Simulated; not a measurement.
**Na3OBr (Pm-3m, No. 221; start mp-985586)**

Level of theory: G0W0@PBEsol+SOC (plane waves, hard PAW, contour deformation, complete-basis limit, spin–orbit shift from PBEsol).

Run with largest k mesh 6×6×6 (not extrapolated in the mesh).

Cell (relaxed with PBEsol):

```cif
data_BrNa3O
_chemical_formula_sum 'Na3 Br1 O1'
_space_group_name_H-M_alt 'Pm-3m'
_space_group_IT_number 221
_space_group_name_Hall '-P 4 2 3'
_cell_length_a 4.54312
_cell_length_b 4.54312
_cell_length_c 4.54312
_cell_angle_alpha 90.000
_cell_angle_beta 90.000
_cell_angle_gamma 90.000
loop_
_atom_site_label
_atom_site_type_symbol
_atom_site_symmetry_multiplicity
_atom_site_Wyckoff_symbol
_atom_site_fract_x
_atom_site_fract_y
_atom_site_fract_z
_atom_site_occupancy
Na1 Na 3 c 0.00000 0.50000 0.50000 1
Br1 Br 1 a 0.00000 0.00000 0.00000 1
O1 O 1 b 0.50000 0.50000 0.50000 1
```

For Na3OBr (Pm-3m, No. 221; start mp-985586), the band gap is 3.89 eV.

Note: a quasiparticle level at a band edge is in doubt.

Static lattice: no zero-point or thermal effects.

A start named mp-… is a Materials Project structure, which can be a computed phase never made.
